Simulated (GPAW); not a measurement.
Refining one setting for C (P-1, 2 atoms in the cell)

```
C
1.0
    2.18163     0.00000     0.00000
   -1.09082     1.88935     0.00000
    0.00000     0.00000     3.54209
C
2
Direct
  0.30803   0.63514   0.24424
  0.69197   0.36486   0.75575
```

Computed with PBE, GPAW PAW datasets PBE (gpaw-data 1.0.1) (plane waves; GPAW).

The starting cell was generated: these elements placed on a structure prototype, without a prior relaxation; it need not be a known phase or ordering of this composition. Its atoms were displaced at random from the sites of space group no. 194.

Held fixed: mode = pw; ecut = 900 eV; xc = PBE; mesh shift (steps) = 0 0 0; occupations.name = fermi-dirac; occupations.width = 0.1 eV; nbands = -10; symmetry.symmorphic = false; symmetry.tolerance = 0.0005; maxiter = 100.

ΔF is the free energy per atom less that of the last row (16 16 9).

The series runs over kpts = 2 2 1; 3 3 2; 4 4 2; 5 5 3; 7 7 4; 8 8 4; 9 9 5; 10 10 6; 12 12 6; 16 16 9.

Question: From which setting on does the energy stay within 2 meV/atom of the last one?

Answer: From kpts = 12 12 6 on; the one before it is off by 4.4 meV/atom. Only the last setting checks this, so the series should go further.

Question: From which setting on does the largest force stay within 0.005 eV/Å of the last one?

Answer: Only the last setting itself: the one before it still differs by 0.047 eV/Å, so the series does not show convergence to this tolerance.

```tsv
kpts	ΔF (meV/atom)	largest force (eV/Å)	k-points	iterations
2 2 1	324.9	2.198	4	14
3 3 2	-467.1	0.676	10	10
4 4 2	-94.8	0.455	20	9
5 5 3	54.8	0.750	38	9
7 7 4	27.6	0.712	99	9
8 8 4	-6.5	0.671	132	9
9 9 5	4.0	0.619	203	9
10 10 6	-4.4	0.715	304	9
12 12 6	0.75	0.622	436	9
16 16 9	0.00	0.669	1154	9
```
